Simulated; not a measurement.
Base system: AgCl in the rock salt structure (space group Fm-3m, No. 225).

```
AgCl
1.0
    0.00000     2.72374     2.72374
    2.72374     0.00000     2.72374
    2.72374     2.72374     0.00000
Ag Cl
1 1
Direct
  0.00000   0.00000   0.00000
  0.50000   0.50000   0.50000
```

Cartesian axes are those of the cell as printed.

All numbers come from PBEsol (plane waves to 420 eV, PAW, scalar-relativistic without spin-orbit coupling).

The change: every lattice vector is stretched by 0.50 %, atoms relaxed at fixed cell.

**Question.** Predict the stress tensor and what it implies for the stiffness.

**Answer.** Stress of the strained cell less that of the base (GPa, compression positive):
```
  -0.81    0.00    0.00
   0.00   -0.81    0.00
   0.00    0.00   -0.81
```

Then B = −ΔP/(ΔV/V₀) with ΔV/V₀ = 0.0151 gives secant stiffness values (nonlinear terms included at this strain): B ≈ 54 GPa.

Stability against distortions was not tested.

The program is a first-principles code.
